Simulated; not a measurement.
This concerns the formation energy of the neutral H_i + Mg_B in BN (zinc blende, F-43m). Reaction: Mg (hcp) + 63 BN (zinc blende) + 1/2 H2 (gas) + 1/2 N2 (gas) → cell A.

Cell A: a supercell of 128 sites of BN (zinc blende, F-43m) with Mg on a B site (4 N at 1.83–1.84 Å); H off the lattice sites (1 N at 1.00 Å); the closest two of these centres are 2.8 Å apart; spin state with PBE: run without spin, k-point mesh 3×3×3.
```
CELL_PARAMETERS angstrom
     10.25213     0.00000     0.00000
      5.12606     8.87860     0.00000
      5.12606     2.95953     8.37083
ATOMIC_POSITIONS crystal
  B  0.00042 0.00005 0.99983
  N  0.06313 0.06245 0.06223
  B  0.00024 0.00072 0.24943
  N  0.06280 0.06313 0.31196
  B  0.99875 0.00252 0.49943
  N  0.06280 0.06313 0.56225
  B  0.00024 0.00073 0.74974
  N  0.06313 0.06245 0.81232
  B  0.00023 0.24966 0.00051
  N  0.06279 0.31217 0.06292
  B  0.99925 0.25055 0.25033
  N  0.06246 0.31270 0.31249
  B  0.99925 0.25055 0.50000
  N  0.06280 0.31217 0.56225
  B  0.00023 0.24966 0.74973
  N  0.06294 0.31192 0.81264
  B  0.99873 0.49966 0.00231
  N  0.06279 0.56247 0.06292
  B  0.99925 0.50021 0.25033
  N  0.06280 0.56247 0.31195
  B  0.99874 0.49965 0.49944
  N  0.05997 0.56114 0.56093
  B  0.99804 0.49749 0.75230
  N  0.05995 0.56114 0.81811
  B  0.00024 0.74996 0.00051
  N  0.06313 0.81255 0.06223
  B  0.00024 0.74996 0.24943
  N  0.06296 0.81285 0.31169
  B  0.99809 0.75251 0.49725
  N  0.06001 0.81827 0.56093
  B  0.99807 0.75252 0.75229
  N  0.06295 0.81285 0.81263
  B  0.25063 0.00004 0.99981
  N  0.31295 0.06257 0.06236
  B  0.25039 0.00135 0.24888
  N  0.31301 0.06276 0.31218
  B  0.25039 0.00136 0.49951
  N  0.31296 0.06258 0.56224
  B  0.25063 0.00004 0.74966
  N  0.31328 0.06238 0.81224
  B  0.25039 0.24908 0.00116
  N  0.31301 0.31240 0.06254
  B  0.25024 0.25011 0.24989
  N  0.31301 0.31240 0.31218
  B  0.25039 0.24909 0.49951
  N  0.31339 0.31133 0.56219
  B  0.25052 0.24953 0.75005
  N  0.31339 0.31132 0.81324
  B  0.25039 0.49973 0.00116
  N  0.31295 0.56246 0.06236
  B  0.25039 0.49973 0.24887
  N  0.31340 0.56241 0.31109
  B  0.24730 0.49552 0.49531
  N  0.27455 0.57530 0.57516
  B  0.24727 0.49551 0.76206
  N  0.31339 0.56241 0.81324
  B  0.25063 0.74988 0.99981
  N  0.31329 0.81246 0.06214
  B  0.25052 0.75027 0.24929
  N  0.31341 0.81343 0.31110
  B  0.24733 0.76214 0.49534
  N  0.31341 0.81343 0.56219
  B  0.25052 0.75026 0.75006
  N  0.31328 0.81246 0.81224
  B  0.50137 0.99960 0.99936
  N  0.56324 0.06253 0.06231
  B  0.50116 0.99969 0.24964
  N  0.56324 0.06253 0.31205
  B  0.50137 0.99960 0.49980
  N  0.56347 0.05873 0.56225
  B  0.50136 0.99882 0.74997
  N  0.56347 0.05873 0.81568
  B  0.50116 0.24987 0.99947
  N  0.56323 0.31228 0.06231
  B  0.50116 0.24987 0.24964
  N  0.56386 0.31216 0.31193
  B  0.50422 0.24372 0.50154
  N  0.57143 0.28413 0.57229
  B  0.50421 0.24373 0.75066
  N  0.56386 0.31216 0.81218
  B  0.50137 0.50003 0.99937
  N  0.56347 0.56248 0.05848
  B  0.50422 0.50177 0.24346
  N  0.57145 0.57254 0.28383
  Mg 0.49429 0.50217 0.50182
  N  0.57144 0.57253 0.57231
  B  0.50421 0.50177 0.75068
  N  0.56347 0.56248 0.81569
  B  0.50137 0.75021 0.99858
  N  0.56348 0.81593 0.05848
  B  0.50424 0.75090 0.24345
  N  0.56387 0.81241 0.31193
  B  0.50423 0.75090 0.50154
  N  0.56348 0.81592 0.56225
  B  0.50137 0.75020 0.74998
  N  0.56364 0.81232 0.81209
  B  0.75057 0.00004 0.99981
  N  0.81326 0.06244 0.06221
  B  0.75057 0.00004 0.24971
  N  0.81329 0.06229 0.31219
  B  0.75092 0.99944 0.49970
  N  0.81577 0.05969 0.56234
  B  0.75092 0.99944 0.75006
  N  0.81329 0.06229 0.81236
  B  0.75057 0.24994 0.99981
  N  0.81329 0.31242 0.06206
  B  0.75045 0.25018 0.24995
  N  0.81218 0.31263 0.31240
  B  0.75022 0.24584 0.50204
  N  0.81218 0.31263 0.56292
  B  0.75045 0.25018 0.74955
  N  0.81329 0.31242 0.81236
  B  0.75092 0.49993 0.99921
  N  0.81576 0.56257 0.05947
  B  0.75021 0.50227 0.24560
  N  0.81218 0.56315 0.31240
  B  0.75022 0.50227 0.50205
  N  0.81576 0.56256 0.56234
  B  0.75092 0.49993 0.75007
  N  0.81351 0.56228 0.81217
  B  0.75093 0.75030 0.99920
  N  0.81329 0.81259 0.06206
  B  0.75045 0.74977 0.24995
  N  0.81329 0.81259 0.31219
  B  0.75093 0.75029 0.49970
  N  0.81353 0.81239 0.56204
  B  0.75099 0.74986 0.74964
  N  0.81352 0.81240 0.81217
  H  0.15495 0.61505 0.61513
```

Reference: Mg (hcp, P6₃/mmc), 2 atoms in the cell, k-point mesh 24×24×12 on the run's own vectors. Conventional cell: a = 3.1952 Å, b = 3.1952 Å, c = 5.1966 Å, α = 90.00°, β = 90.00°, γ = 120.00°.

Reference: BN (zinc blende, F-43m), 128 atoms in the cell, a perfect crystal on lattice vectors that match the other cells', k-point mesh 3×3×3 on the run's own vectors.

Reference: an isolated H2 molecule (singlet) in a box of 11 × 11 × 13 Å.

Reference: an isolated N2 molecule (singlet) in a box of 11 × 11 × 13 Å.

Plane-wave PAW calculations with the program, its default PAW set, cutoff 420 eV, 500 eV for r2SCAN. The structures are at rest with PBE, within the held lattices; other levels are single points on them. HSE06 runs on coarser k-point meshes, mended by the PBE difference between the two meshes. Some cells are metallic or hold partly filled levels, where a hybrid on a coarse mesh is less sure. Neutral cells; Fermi-Dirac smearing of at most 0.10 eV in the solids, energies taken to zero width. The lattices are those relaxed with PBE, so at other levels the solids can be strained, which adds to the spread. Larger cells are relaxed from a start prepared with the learned potential CHGNet, on a coarser mesh till forces fall under 0.03 eV/Å, which some starts already meet. A dispersion term (D3(BJ), or D4 for r2SCAN) was computed beside these levels and is taken off wherever the name lacks it. No zero-point or thermal terms. Cells are local rest points, mostly with their start's symmetry. Values are for these cell sizes. Mesh and cell size may move defect energies by 0.1 eV or more. The value holds for the reservoirs listed; other chemical potentials shift it. Cell A has symmetry R3m and got no random move, so less symmetric positions, which may lie lower, weren't tried.

### Question
Estimate the value that r2SCAN returns for this input.

### Answer
4.62 eV, for Mg (hcp) + 63 BN (zinc blende) + 1/2 H2 (gas) + 1/2 N2 (gas) → cell A.

### Question
What does HSE06 give, and how far is it from r2SCAN?

### Answer
```json
[
 {"Method": "HSE06", "value (eV)": "4.68", "less r2SCAN": "0.06"}
]
```

These two levels differ by 0.06 eV, from r2SCAN (4.62) to HSE06 (4.68). PBE's value isn't listed here.
